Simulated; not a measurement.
```xyz
5
Lattice="3.9865 0.0000 0.0000 0.0000 3.9865 0.0000 0.0000 0.0000 3.9865" Properties=species:S:1:pos:R:3 pbc="T T T"
K      0.0000     0.0000     0.0000
Nb     1.9933     1.9933     1.9933
O      0.0000     1.9933     1.9933
O      1.9933     1.9933     0.0000
O      1.9933     0.0000     1.9933
```

The cell was generated from a structure type, relaxed within its symmetry, and need not be the phase found at ambient conditions. The cell is fixed at its relaxed static size. Melting and transitions to other phases are not modelled. No magnetic order is allowed for.

Task: Is this phase dynamically stable in the harmonic approximation, and at 100, 300, 800 K by the stochastic self-consistent harmonic approximation in a 2×2×2 supercell, DFT at the PBEsol level? Give the softest mode in each case.

Result: Harmonic: softest mode 202i cm⁻¹ at q = (0.00, 0.00, 0.00), so unstable at the wave vectors of the supercell. 100 K: locally stable, softest second derivative of the free energy 67 cm⁻¹ (error 6) at q = (0.00, 0.00, 0.00), at 1.7 GPa in this cell. 300 K: locally stable, softest second derivative of the free energy 84 cm⁻¹ (error 2) at q = (0.00, 0.50, 0.50), at 2.2 GPa in this cell. 800 K: locally stable, softest second derivative of the free energy 97 cm⁻¹ (error 2) at q = (0.00, 0.00, 0.50), at 3.7 GPa in this cell. A stable verdict is local, and a supercell this small can stiffen soft modes, so the symmetric phase can look stable where the real crystal is distorted. The verdict is statistical, holds for these wave vectors and this fixed cell alone, and errs towards stability where frames are few. Wave vectors are fractions of the primitive cell's reciprocal vectors.
